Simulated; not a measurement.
# Step by step: formation energy of PtS2 (CdI2 type, P-3m1) from the elements

This concerns the formation energy of PtS2 (CdI2 type, P-3m1) from the elements. Reaction: 2 S (Fddd) + Pt (fcc) → PtS2 (CdI2 type). The sign is products less reactants. The value is per atom of the solid.

PtS2 (CdI2 type, P-3m1), 3 atoms in the cell. Conventional cell: a = b = 3.5832 Å, c = 4.6590 Å, α = β = 90.00°, γ = 120.00°.

Setting: static, neutral cells (PAW) whose structures rest at the PBE+D3(BJ) level. The program runs with its default PAW set. Other levels take these structures. The lattices are those relaxed with PBE+D3(BJ), so at other levels the solids can be strained, which adds to the spread. Larger cells are relaxed from a start prepared with the learned potential CHGNet, on a coarser mesh till forces fall under 0.03 eV/Å, which some starts already meet. Spin-orbit coupling is left out.

Total energies of the cells in eV, at zero smearing width. They compare only within one column; the weights balance every element.

| cell | atoms | weight | r2SCAN+D4 | LDA |
|---|---|---|---|---|
| PtS2 (CdI2 type) | 3 | +16 | -14350.17116 | -13985.37547 |
| S (Fddd) | 32 | −1 | -28989.14945 | -27823.41661 |
| Pt (fcc) | 1 | −16 | -12537.04176 | -12244.97907 |

r2SCAN+D4: 16 × (-14350.17116) − (-28989.14945) − 16 × (-12537.04176) = -20.921 eV; dividing by 48 atoms gives -0.44 eV/atom.

LDA: 16 × (-13985.37547) − (-27823.41661) − 16 × (-12244.97907) = -22.926 eV; dividing by 48 atoms gives -0.48 eV/atom.

What follows from the r2SCAN+D4 value: A formula unit of PtS2 has 3 atoms, so it forms with -0.4359 × 3 = -1.308 eV, or -126.2 kJ/mol at 96.485 kJ/mol per eV.
